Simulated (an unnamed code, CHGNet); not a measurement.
For ZrSi2 (Cmcm, No. 63), the machine-learned potential CHGNet 0.3.0 (trained on PBE and PBE+U data) gives:

- equilibrium volume per atom = 16.89 Å³/atom
- enthalpy of formation = -0.699 eV/atom

What does HSE06 in the unnamed code (PAW) give for the same quantities?


- equilibrium volume per atom: 16.54 Å³/atom (shrinks by 2.1 %)
- formation enthalpy: -0.706 eV/atom (moves by -0.007 eV/atom)

For comparison: formation enthalpy -0.625 ± 0.02 eV/atom (measured, 298 K, copied from a table, unchecked, no zero-point or thermal correction; as tabulated in Wang et al. (2021), doi:10.1038/s41598-021-94550-5).

Changes are worked out from the printed values.

Unless a cell is named, each level is at its own relaxed cell (CHGNet 0.3.0 16.89, HSE06 16.54 Å³/atom).

Caveats: hybrids on metals are sensitive to the k mesh and can open a false gap (HSE06); the energies of CHGNet 0.3.0 hold corrections fitted to measured formation enthalpies (CHGNet 0.3.0); the relaxation could not lower the start's symmetry, so the cell can be a saddle point above a distorted one (CHGNet 0.3.0, HSE06). The unnamed code's density-functional and Hartree–Fock values are scalar-relativistic unless marked +SOC, with PAW data made under PBE.

The unnamed code is an electronic-structure program.
